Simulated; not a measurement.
**Effect of biaxial strain −1.00 %, plane normal [001], relaxed out of plane on BeTe**

Consider BeTe in the zinc blende structure (space group F-43m, No. 216; a = 5.664 Å). Axes: x, y, z lie along the cube axes.

It is then changed as follows: compressive biaxial strain of 1.00 % in the plane normal to [001], as in epitaxy on a mismatched substrate; the out-of-plane cell vector and the atoms relax.

Computed with PBE, no spin-orbit coupling. Γ-centred 10×10×10 mesh, Fermi–Dirac width 0.05 eV.

The volume per atom decreases by 0.283 Å³ to 22.42 Å³ and the space group becomes I-4m2 (No. 119) (base: F-43m (No. 216)). The shortest interatomic distance shrinks by 0.010 Å, from 2.452 Å to 2.442 Å and the energy grows by 1.5 meV/atom. The pressure (mean of the normal stresses, compression positive) grows by 7.26 kbar to 7.3 kbar and the band gap decreases by 0.10 eV to 1.93 eV. The gap character is indirect, Γ → X and the smallest direct gap falls by 0.05 eV to 3.59 eV. The electron mass becomes 1.8 mₑ along k, 0.26 mₑ across (at X) (base: 1.9 mₑ along k, 0.26 mₑ across (at X)) and the valence-band top at Γ (three highest levels, from the VBM) becomes 0.00, 0.00, -0.10 eV (base: 0.00, 0.00, 0.00 eV). The valley order (the lowest conduction-band minima on the path, energy above the VBM, named in the base's zone) becomes X along [010] 1.93 eV; X along [001] 2.05 eV; L along [111] 3.03 eV (base: X along ⟨100⟩ 2.03 eV; L along ⟨111⟩ 3.04 eV) and the out-of-plane strain is +0.76 %. The ratio −ε⊥/ε∥ comes out as 0.76 and the mean in-plane stress (compression positive) amounts to +1.1 GPa.

Final structure (turned so that z lies along the plane normal):

```yaml
crystal:
  lattice:
    - [3.96466, 0.00000, 0.00000]
    - [0.00000, 3.96466, 0.00000]
    - [1.98233, -1.98233, 2.85319]
  atoms:
    - { symbol: Be, position: [0.00000, 0.00000, 0.00000] }
    - { symbol: Te, position: [0.75000, 0.75000, 0.50000] }
```

Cost of the whole job for the changed cell (relaxation, final SCF and bands): very roughly 29 core-seconds.

Spin-orbit coupling, missing from the scalar runs, can matter with Te. Masses are band curvatures over ±0.01 Å⁻¹ around the edge. Along k means along the line from Γ to the band edge. No phonon test of stability was made. Labels are those of the standard path for the cell's own space group.
